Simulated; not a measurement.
Relaxation of the outer planes of the (110) surface of bcc Ta in its 1x1 cell, outermost plane spacing 2.35 Å in the ideal cut.

All values below come from PBE (plane waves to 420 eV, PAW).

Set-up: 5 atoms, 9.4 Å thick at the start (thin: gaps and levels are the slab's own); mesh 14x14x1; 0.1 eV smearing; dipole correction on; all atoms relaxed; held to the start's symmetry, so lower structures may exist; no spin, no spin-orbit, no U.

| plane | atoms | bulk spacing to the next (Å) | relaxed spacing (Å) | change (%) | rumpling (Å) |
|---|---|---|---|---|---|
| 1 | Ta | 2.347 | 2.248 | -4.2 | 0.00 |
